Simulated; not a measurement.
A structure of SnSe2 on SnSe2 (SnSe2 octahedral (1T); facing atoms over hollows or bridges) off equilibrium:

```xyz
6
Lattice="3.8239 0.0000 0.0000 -1.9119 3.3116 0.0000 0.0000 0.0000 27.6600" Properties=species:S:1:pos:R:3 pbc="T T T"
Se     1.9119     1.1039     9.0000
Sn     0.0000     0.0000    10.5900
Se     0.0000     2.2077    12.1800
Se     1.2746     2.2077    15.4800
Sn     1.2746     0.0000    17.0700
Se    -0.6373     1.1039    18.6600
```

The numbers are results of PBE+D3(BJ) (plane waves to 420 eV, PAW), not measurements. Spin–orbit coupling is left out. Its k-point mesh 9×9×1, Fermi–Dirac width 0.01 eV. A dipole correction is on.

Q: What forces act on the atoms (eV/Å, in the order given)?

A: 
| atom | Fx | Fy | Fz |
|---|---|---|---|
| Se1 | 0.001 | -0.010 | -0.105 |
| Sn2 | 0.023 | -0.007 | -0.002 |
| Se3 | -0.108 | 0.017 | 0.105 |
| Se4 | 0.108 | 0.017 | -0.106 |
| Sn5 | -0.023 | -0.007 | 0.003 |
| Se6 | -0.001 | -0.010 | 0.104 |
